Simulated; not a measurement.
Take Si (space group Ia-3, No. 206; a = 6.6016 Å) as the base.

Calculations: Kohn–Sham DFT with the PBEsol functional, run with PAW and 420 eV plane waves, no spin-orbit coupling.

Base values:

The band gap is zero.

It is then changed as follows: every lattice vector is stretched by 2.83 %; the atoms relax in the strained cell.

How does this affect the energy relative to the base and band gap?

The energy grows by 33 meV/atom; the band gap stays zero.

No phonon test of stability was made. This is not the structure that Si has at room temperature and ambient pressure. A zero or small gap of Si can be the functional's error rather than a property of the material.
